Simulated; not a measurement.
**Gd under a change: Gd → Yb**

Start from Gd in the hcp (Mg type) structure (space group P6_3/mmc, No. 194; a = 3.6392 Å, c = 5.9092 Å; ferromagnetic).

Perturbation: every Gd is replaced by Yb; the structure is relaxed again.

The values are results of r2SCAN, PAW, 500 eV (scalar-relativistic without spin-orbit coupling), not measurements. k-mesh 15×15×8 (Γ-centred); smearing 0.05 eV (Fermi–Dirac).

| quantity | base | changed | shift |
|---|---|---|---|
| lattice parameter a | 3.639 Å | 3.656 Å | +0.017 Å |
| c/a ratio | 1.624 | 1.650 | +0.026 |
| space group | P6_3/mmc (No. 194) | P6_3/mmc (No. 194) | – |
| shortest interatomic distance | 3.626 Å | 3.656 Å | +0.0309 Å |
| band gap | zero | zero | – |
| magnetic state | ferromagnetic | non-magnetic | – |
| largest site moment | 7.59 μB | 0.00 μB | -7.59 μB |

Final structure:

```yaml
crystal:
  lattice:
    - [3.65646, 0.00000, 0.00000]
    - [-1.82823, 3.16659, 0.00000]
    - [0.00000, 0.00000, 6.03391]
  atoms:
    - { symbol: Yb, position: [0.33333, 0.66667, 0.75000] }
    - { symbol: Yb, position: [0.66667, 0.33333, 0.25000] }
```

Other magnetic orders, which the real material may have, were not ruled out. The state of the 4f shell was not checked for lower solutions. Stability against distortions was not tested. Starting moments died away, wholly or in part, for Gd → Yb; another magnetic solution may exist. Spin-polarised in the final run: base; the other runs are not. This is not the structure that Yb has at room temperature and ambient pressure. Real Yb metal is divalent and takes up much more volume per atom than Gd; this calculation misses most of that expansion.
